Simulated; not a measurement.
composition Si15Sb, cell Si60Sb4, brought to this temperature after a much hotter stage, at a temperature that wasn't checked against the liquidus, so perhaps supercooled [in the run: it was liquid; mean temperature 1755 K (target 1670 K)]; MD at a mean temperature of 1755 K and a mean pressure of 0.0 GPa, 6.8 ps sampled (in preparation the cell's shape was held), k-points: one point, (1/4, 1/4, 1/4), no spin polarisation or spin-orbit coupling.

Prepared at the same level. The solute's share, one atom in sixteen, is far above doping levels in devices. Atoms moved only 3.1 Å² (mean square) in the hot stage, but far more while sampled (Si 61 Å², Sb 33 Å²). Angles are named with the central atom in the middle and count neighbours within 3.9 Å for Sb-Si and 4.22 Å for Sb-Sb; the latter cutoff isn't at a true minimum of g(r), and the angles depend on these cutoffs. On the run's last frame a denser k-mesh moved the forces by 0.104 eV/Å rms, the static pressure by 0.14 GPa and the free energy by 7 meV/atom, which is about how far such values are converged. Warnings of the run: stress scf threshold loose, symmetry auto disabled.

**Question.** What is the computed volume per atom; first peak of g(Si-Si); Sb-Sb-Si angle; Si-Sb-Si angle; density (unnamed code with PBE)?

**Answer.** 
| Item | Result |
|---|---|
| volume per atom | 20.1 Å³ |
| first peak of g(Si-Si) | 2.46 Å, height 2.3 |
| Sb-Sb-Si angle | mean 100°, spread 34°, most frequent near 98° |
| Si-Sb-Si angle | mean 94°, spread 35°, most frequent near 44° |
| density | 2.80 g/cm³ |
